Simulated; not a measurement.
Consider the formation energy of V_Zn in Zn (hcp, P6₃/mmc). Reaction: 35 Zn (hcp) → cell A.

A: a supercell of 36 sites of Zn (hcp, P6₃/mmc) with one empty Zn site amid 12 Zn; spin state with PBE: run without spin.

The program with PAW potentials; structures come from PBE relaxations, nuclei static, no net charge. The program runs with its default PAW set. Other levels take these structures. The lattices are those relaxed with PBE, so at other levels the solids can be strained, which adds to the spread. Larger cells are relaxed from a start prepared with the learned potential CHGNet, on a coarser mesh till forces fall under 0.03 eV/Å, which some starts already meet. A dispersion term (D3(BJ), or D4 for r2SCAN) was computed beside these levels and is taken off wherever the name lacks it. The PAW files were made for PBE and serve at the other functionals too. Space groups of crystals are read within 0.01 Å. Mesh and cell size may move defect energies by 0.1 eV or more. Cell A has symmetry P-6m2 within 0.02 Å and got no random move, so less symmetric positions, which may lie lower, weren't tried.

Measured vacancy formation enthalpy: 0.54 eV (as tabulated in arXiv:2112.11585). It comes from high temperatures and an isolated vacancy, so it sets the scale and ranks no level.

Q: What do the levels (PBE, LDA, PBEsol, RPBE, r2SCAN) give beside the measured value?

A: 
```tsv
Method	computed (eV)	computed less measured
PBE	0.50	-0.04
LDA	0.89	0.35
PBEsol	0.81	0.27
RPBE	0.36	-0.18
r2SCAN	0.73	0.19
```

The levels shown span 0.53 eV, from RPBE (0.36) to LDA (0.89).
